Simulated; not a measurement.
Cell and atoms of molten In₉Ga₉Zn₉O₃₃N₂: The frame is taken from the liquid, at a set temperature of 2300 K (mean kinetic temperature of the stretch 2222 K), run with the CHGNet potential and a short-range wall. O and N atoms were pushed apart under 1.9 Å during the dynamics, to hinder bonds among them. The volume is set by the preparation, not predicted. It is a model cell: composition and starting density were chosen by hand, and all elements were melted together. Levels lie close to the Fermi energy in this frame, and no moments were tried. The stretch lasted under a few ps.

```
CELL_PARAMETERS angstrom
      9.19959     0.00000     0.00000
      0.00000     9.19959     0.00000
      0.00000     0.00000     9.19959
ATOMIC_POSITIONS crystal
  In 0.87172 0.93794 0.61545
  In 0.20563 0.85845 0.92757
  In 0.60018 0.74807 0.04731
  In 0.50451 0.08841 0.50543
  In 0.73306 0.10902 0.09984
  In 0.15699 0.16235 0.63406
  In 0.80212 0.55296 0.68423
  In 0.80264 0.45426 0.06631
  In 0.17421 0.78570 0.61961
  Ga 0.77648 0.22394 0.77272
  Ga 0.11080 0.46921 0.85015
  Ga 0.22240 0.46297 0.49670
  Ga 0.42803 0.59141 0.85611
  Ga 0.85117 0.23881 0.44474
  Ga 0.06833 0.18384 0.97921
  Ga 0.83642 0.72387 0.31178
  Ga 0.40981 0.97604 0.23026
  Ga 0.11061 0.29828 0.28856
  Zn 0.56530 0.77557 0.59013
  Zn 0.38845 0.67367 0.29567
  Zn 0.57225 0.47271 0.42374
  Zn 0.39148 0.29126 0.12907
  Zn 0.53374 0.99763 0.83085
  Zn 0.89602 0.83375 0.95403
  Zn 0.11500 0.66207 0.14262
  Zn 0.16176 0.92372 0.32434
  Zn 0.47323 0.36660 0.73116
  O  0.00583 0.78767 0.77077
  O  0.25434 0.47811 0.72228
  O  0.27197 0.98598 0.70792
  O  0.08811 0.97058 0.50364
  O  0.27374 0.06457 0.04419
  O  0.40645 0.54151 0.45604
  O  0.59529 0.55796 0.70290
  O  0.92423 0.14521 0.65671
  O  0.35140 0.79171 0.12749
  O  0.39899 0.29600 0.54976
  O  0.25641 0.15954 0.38135
  O  0.23909 0.44011 0.19457
  O  0.00550 0.16745 0.16172
  O  0.76974 0.04601 0.40720
  O  0.14960 0.26986 0.83143
  O  0.03387 0.85733 0.10506
  O  0.17742 0.72238 0.41988
  O  0.92205 0.61450 0.18669
  O  0.60595 0.18354 0.70747
  O  0.11289 0.62798 0.94498
  O  0.73167 0.38310 0.57041
  O  0.53923 0.99166 0.06408
  O  0.42694 0.89415 0.42988
  O  0.05643 0.35762 0.49078
  O  0.47786 0.43475 0.94992
  O  0.62735 0.65109 0.31895
  O  0.69381 0.27533 0.96252
  O  0.65219 0.88577 0.74383
  O  0.44460 0.79123 0.84700
  O  0.91641 0.39591 0.81654
  O  0.91321 0.05874 0.91367
  O  0.74728 0.63959 0.92987
  O  0.86796 0.71681 0.54643
  N  0.57929 0.37758 0.22804
  N  0.54225 0.22728 0.26914
```

Calculation: PBE, scalar-relativistic without spin-orbit coupling (plane waves to 420 eV, PAW). Sampling: the zone centre alone; Fermi-Dirac width 0.1 eV; no spin polarisation. One k-point is coarse where levels lie close to the Fermi energy, as here: forces can move by some tenths of an eV/Å on a denser mesh.

Task: What static pressure (without the ions' kinetic part) does the frame have on this sampling and cutoff?

Result: 6.39 GPa

Task: Which atoms bear the largest forces, and how large is the r.m.s. force component?

Result: O55 (6.39 eV/Å along [0.78, -0.28, -0.56]), O33 (6.25 eV/Å along [-0.86, 0.51, 0.08]), Zn21 (5.62 eV/Å along [0.84, -0.54, 0.02]), O34 (5.45 eV/Å along [-0.95, 0.31, 0.03]), Zn23 (5.08 eV/Å along [-0.67, 0.63, 0.39]), O48 (4.56 eV/Å along [0.18, -0.58, -0.79]), Ga16 (4.19 eV/Å along [-0.56, 0.13, 0.82]), Ga10 (4.12 eV/Å along [0.83, 0.31, 0.47]). The r.m.s. component is 1.68 eV/Å.
